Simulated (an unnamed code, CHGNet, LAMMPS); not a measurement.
**How well does each level of theory give the lattice parameter c of rutile RuO₂?**

Reference value: 3.105 Å (measured, room temperature, not corrected to a static lattice; as tabulated in Hiroi (2015), arXiv:1503.02262).

```csv
level (code),value (Å),difference (%)
"ionic model grimes2000 (shell model, LAMMPS)",3.152,+1.51
CHGNet 0.3.0,3.163,+1.87
LDA (unnamed code),3.073,-1.03
PBE (unnamed code),3.119,+0.45
PBEsol (unnamed code),3.092,-0.42
rVV10 (unnamed code),3.153,+1.55
r²SCAN-D4 (unnamed code),3.104,-0.03
r²SCAN+rVV10 (unnamed code),3.105,0.00
PBE0 (unnamed code),3.102,-0.10
```

Leaving aside ionic model grimes2000 (such potentials are often fitted to it): The reference is not for a static lattice or low temperature, so close values are not ranked against it. Off by more than 1.75 %, or 2.45 % on the side where a correction would as a rule narrow the miss (bounds picked here): CHGNet 0.3.0 (+1.87 %).

The reference isn't brought to a static lattice, while the calculations are for one, so the differences are not the levels' errors alone. The crystal itself was run without spin with LDA, PBE, PBEsol, rVV10, r²SCAN-D4, r²SCAN+rVV10, PBE0; a magnetic state was not tried in these runs. rVV10, r²SCAN-D4, r²SCAN+rVV10, PBE0: the run has no spin polarisation, so it can have missed a magnetic state. r²SCAN-D4: a distance lies near a switch of the dispersion term, which can move the cell. Cutoffs and k meshes differ between the levels. The unnamed code's density-functional and Hartree–Fock values are scalar-relativistic unless marked +SOC, with PAW data made under PBE.

Empirical potentials (ionic model grimes2000) are fitted to chosen data: where that held the value shown, agreement is built in, and what lay outside the fit can be far off. Machine-learned potentials (CHGNet 0.3.0) are trained on DFT data: a solid inside that data is no test of them.

Differences are worked out from the printed values.

The unnamed code is an electronic-structure program.
